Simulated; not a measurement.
Results of G0W0@PBEsol+SOC (plane waves, hard PAW, contour deformation, complete-basis limit, spin–orbit shift from PBEsol) for RbAlF4 (P4/mmm, No. 123, 6 atoms in the cell; start COD 1000453).

Numerical settings: largest k mesh 6×6×2 (not extrapolated in the mesh).

Cell (measured lattice):

```cif
data_AlF4Rb
_chemical_formula_sum 'Rb1 Al1 F4'
_space_group_name_H-M_alt 'P4/mmm'
_space_group_IT_number 123
_space_group_name_Hall '-P 4 2'
_cell_length_a 3.65860
_cell_length_b 3.65860
_cell_length_c 6.30610
_cell_angle_alpha 90.000
_cell_angle_beta 90.000
_cell_angle_gamma 90.000
loop_
_atom_site_label
_atom_site_type_symbol
_atom_site_symmetry_multiplicity
_atom_site_Wyckoff_symbol
_atom_site_fract_x
_atom_site_fract_y
_atom_site_fract_z
_atom_site_occupancy
Rb1 Rb 1 d 0.50000 0.50000 0.50000 1
Al1 Al 1 a 0.00000 0.00000 0.00000 1
F1 F 2 f 0.00000 0.50000 0.00000 1
F2 F 2 g 0.00000 0.00000 0.27700 1
```

Question: Give the computed band gap.

Answer: 
* **band gap**: 11.59 eV

Note: spin–orbit coupling enters as the shift of the gap found with a semilocal functional; the file's cell can be that of a phase stable at another temperature; cell and atoms aren't relaxed at this level.

The program is a code for electronic structure.
